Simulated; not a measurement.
# A computed series for P-6m2 Ti2InB2: pressure series

Start from Ti$_{2}$InB$_{2}$ (space group P-6m2, No. 187; a layered ternary boride that has been synthesised).

```
CELL_PARAMETERS angstrom
      3.08206     0.00000     0.00000
     -1.54103     2.66914     0.00000
      0.00000     0.00000     7.93614
ATOMIC_POSITIONS crystal
  Ti 0.33333 0.66667 0.69304
  Ti 0.33333 0.66667 0.30696
  In 0.00000 0.00000 0.00000
  B  0.00000 0.00000 0.50000
  B  0.66667 0.33333 0.50000
```

Cell and atoms are relaxed at each pressure.

Levels (PAW): PBE (420 eV, no spin-orbit coupling); PBEsol (420 eV, no spin-orbit coupling).

The base cell above is that of PBE; each level relaxes its own structures.

```tsv
case	lattice parameter a, PBE	lattice parameter a, PBEsol
pressure −2 GPa	309.5 pm	306.8 pm
pressure −1 GPa	308.8 pm	306.2 pm
pressure 0.3 GPa	308.0 pm	305.4 pm
pressure 0.7 GPa	307.8 pm	305.2 pm
pressure 1.5 GPa	307.3 pm	304.7 pm
pressure 3 GPa	306.4 pm	303.9 pm
pressure 5 GPa	305.3 pm	302.8 pm
pressure 7.5 GPa	304.0 pm	301.6 pm
pressure 10 GPa	302.7 pm	300.4 pm
```

PBE lies above PBEsol in every row, by 2.3 pm to 2.7 pm. They put the cases in the same order.

Load acts through the strain it causes; cell and atoms are relaxed under it. Whether these cells are dynamically stable was not tested. No other phases were tried under pressure. All final runs are without spin polarisation. An odd electron count without spin: Ti2InB2.
